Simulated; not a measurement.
Cell and atoms of liquid or glassy (it is in mid-quench) carbon (C₆₄): The frame is taken from the quench, at a set temperature of 3262 K (mean kinetic temperature of the ramp that ends there 4017 K), run with the CHGNet potential and a short-range wall. The volume is set by the preparation, not predicted. It is a model cell: composition and starting density were chosen by hand, and all elements were melted together. Levels lie close to the Fermi energy in this frame, and no moments were tried. The stretch lasted under a few ps.

```
CELL_PARAMETERS angstrom
      8.87178     0.00000     0.00000
      0.00000     8.87178     0.00000
      0.00000     0.00000     8.87178
ATOMIC_POSITIONS crystal
  C  0.94881 0.18998 0.55051
  C  0.05894 0.87533 0.92551
  C  0.65005 0.35339 0.25118
  C  0.68539 0.69176 0.99716
  C  0.33021 0.18922 0.34194
  C  0.83064 0.67837 0.17930
  C  0.72163 0.00445 0.94969
  C  0.07557 0.48560 0.42633
  C  0.46208 0.28157 0.56205
  C  0.56610 0.46737 0.70060
  C  0.83056 0.31762 0.04877
  C  0.22383 0.67733 0.06728
  C  0.62739 0.90909 0.17678
  C  0.35742 0.49940 0.29883
  C  0.29364 0.62910 0.93028
  C  0.59765 0.27132 0.35811
  C  0.97717 0.12534 0.94397
  C  0.35197 0.76282 0.60416
  C  0.06167 0.60498 0.54954
  C  0.66402 0.58406 0.72956
  C  0.35574 0.94750 0.61169
  C  0.14370 0.36340 0.40535
  C  0.73397 0.60659 0.90193
  C  0.96760 0.83380 0.66350
  C  0.60037 0.01106 0.03567
  C  0.49094 0.42574 0.55586
  C  0.07293 0.59616 0.29799
  C  0.51419 0.03011 0.61886
  C  0.90615 0.07357 0.79314
  C  0.94836 0.67505 0.61474
  C  0.19588 0.99275 0.56211
  C  0.69807 0.77645 0.11747
  C  0.49688 0.24723 0.87849
  C  0.76564 0.85598 0.64094
  C  0.95389 0.23670 0.02022
  C  0.98556 0.08064 0.65323
  C  0.93523 0.89991 0.82106
  C  0.22836 0.56430 0.21678
  C  0.46741 0.53149 0.41794
  C  0.28482 0.19925 0.02405
  C  0.84109 0.28111 0.49421
  C  0.05778 0.94373 0.58423
  C  0.70929 0.36524 0.11438
  C  0.20686 0.09479 0.03707
  C  0.68010 0.98107 0.63092
  C  0.07765 0.02247 0.00449
  C  0.58860 0.97892 0.30022
  C  0.68385 0.42699 0.95868
  C  0.74252 0.28061 0.41154
  C  0.53411 0.02689 0.45153
  C  0.75274 0.71080 0.64723
  C  0.46470 0.20132 0.73457
  C  0.29550 0.35515 0.34787
  C  0.21844 0.13171 0.45084
  C  0.43173 0.67790 0.51348
  C  0.46532 0.18991 0.40605
  C  0.19643 0.66131 0.77666
  C  0.53198 0.11321 0.94745
  C  0.95124 0.65299 0.23659
  C  0.09131 0.21012 0.46643
  C  0.08402 0.72667 0.99179
  C  0.75218 0.05252 0.81449
  C  0.20144 0.69934 0.62142
  C  0.55528 0.39315 0.86560
```

Calculation: PBE-D3(BJ), scalar-relativistic without spin-orbit coupling (plane waves to 420 eV, PAW). Sampling: one k-point at (1/4, 1/4, 1/4); Fermi-Dirac width 0.1 eV; no spin polarisation. One k-point is coarse where levels lie close to the Fermi energy, as here: forces can move by some tenths of an eV/Å on a denser mesh.

What static pressure (without the ions' kinetic part) does the frame have on this sampling and cutoff?

5.51 GPa

List the forces that the calculation returns.


```csv
atom,Fx,Fy,Fz
C1,5.32,0.76,-1.17
C2,-2.30,-0.60,3.01
C3,-0.36,0.62,-0.72
C4,-1.70,4.51,2.76
C5,-5.45,2.49,0.29
C6,-5.66,4.38,-0.80
C7,0.08,0.32,-1.02
C8,-5.15,10.53,1.64
C9,-1.25,-3.72,3.66
C10,0.77,2.15,2.72
C11,4.18,-1.65,-1.58
C12,-0.99,-2.94,0.45
C13,-1.68,0.55,-1.31
C14,-0.83,-1.73,0.70
C15,-2.24,1.21,-3.95
C16,-0.04,-1.39,-1.39
C17,1.28,-5.33,-5.51
C18,0.33,2.81,-2.39
C19,1.76,-1.11,-0.47
C20,2.74,3.72,-0.07
C21,-1.01,-4.33,-0.21
C22,2.29,-7.75,0.15
C23,-1.19,-9.03,-7.45
C24,-1.94,0.08,0.52
C25,-1.91,-0.32,1.64
C26,1.29,3.89,0.56
C27,6.33,-4.45,0.24
C28,-0.59,-2.95,1.89
C29,3.67,-3.07,1.50
C30,-4.78,2.13,1.93
C31,10.26,1.89,-3.38
C32,3.35,-1.98,4.04
C33,-1.34,-1.16,-2.23
C34,-0.07,0.47,-2.09
C35,-5.07,9.29,5.00
C36,-3.07,2.05,-1.62
C37,4.02,-0.61,-1.37
C38,-0.87,5.73,-1.71
C39,-2.24,5.17,4.95
C40,7.22,7.74,0.05
C41,7.89,0.05,7.89
C42,-3.28,0.84,3.83
C43,-1.14,2.52,-1.87
C44,-4.21,-7.32,1.85
C45,-2.26,2.40,5.35
C46,1.15,-3.60,-2.06
C47,-1.25,-0.15,6.10
C48,-1.38,2.37,0.14
C49,-9.51,0.74,-6.69
C50,-0.05,2.15,-5.80
C51,1.07,-7.53,-0.78
C52,0.58,-1.90,-9.90
C53,-3.41,-1.48,-2.87
C54,-1.33,-4.77,1.41
C55,2.03,-3.45,-3.57
C56,6.67,-1.15,6.03
C57,3.06,-0.44,3.14
C58,-0.75,-1.03,3.84
C59,0.63,0.06,0.05
C60,0.18,5.28,-2.12
C61,2.26,0.82,-0.16
C62,-1.18,-0.28,-4.06
C63,-1.20,-3.56,4.01
C64,2.24,1.11,-1.04
```
(forces in eV/Å)
